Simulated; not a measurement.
Cu on the 1x1 (101) surface of tetragonal HfO2 (a metastable polymorph) (cut with top plane O), one in a 2x1 cell, energies for each (46.0 Å²). Energies are against an atom of fcc Cu, without zero-point or thermal terms; each row is named by its start (#2, #3: further inequivalent places of a kind).

Host crystal: tetragonal HfO2, with a band gap (PBE, scalar-relativistic without spin-orbit coupling).

These are PBE (plane waves to 420 eV, PAW) values and carry that method's errors.

Model: 37-atom slab, 7.6 Å thick at the start under the adsorbate (thin: gaps and levels are the slab's own), 3x3x1 mesh, Fermi-Dirac 0.01 eV, dipole correction, 16 atoms held, the rest relaxed; each run with such symmetry as its start has; spin-polarised, no spin-orbit, no U, no dispersion correction.

A negative adsorption energy means that the adsorbate is more stable on the surface than in its reference. Starts that drift may end in the same place. Heights count from the host atoms within 0.3 Å of the top one.

```csv
starting site,E_ads (eV),height (Å),nearest host atom (Å),bonded to,change of the vacuum step (eV),lateral drift (Å),moment (μB)
top O,2.53,1.45,O 1.89,2 Hf + O,0.17,1.1,1.0
top O #2 (the adsorbate broke or entered a bond of the host),2.43,1.39,O 1.90,3 Hf + O,0.03,1.0,1.0
top Hf,2.79,1.79,O 1.96,Hf + O,0.57,1.0,1.0
over Hf at depth 1.0 Å,2.76,1.46,O 2.39,Hf,-0.08,1.0,1.0
over O at depth 1.5 Å,2.53,1.46,O 1.89,2 Hf + O,0.16,1.0,1.0
hollow beside Hf,2.79,1.79,O 1.96,Hf + O,0.55,1.0,1.0
hollow Hf-Hf-O-O-O over O at depth 1.8 Å,2.76,1.43,O 2.39,3 Hf,-0.07,0.9,1.0
bridge Hf-O (span 2.0 Å) (the adsorbate broke or entered a bond of the host),2.43,1.40,O 1.90,3 Hf + O,0.03,1.7,1.0
bridge O-O (span 4.0 Å) (the adsorbate broke or entered a bond of the host),2.24,1.14,O 1.88,3 Hf + O,-0.11,1.2,1.0
```
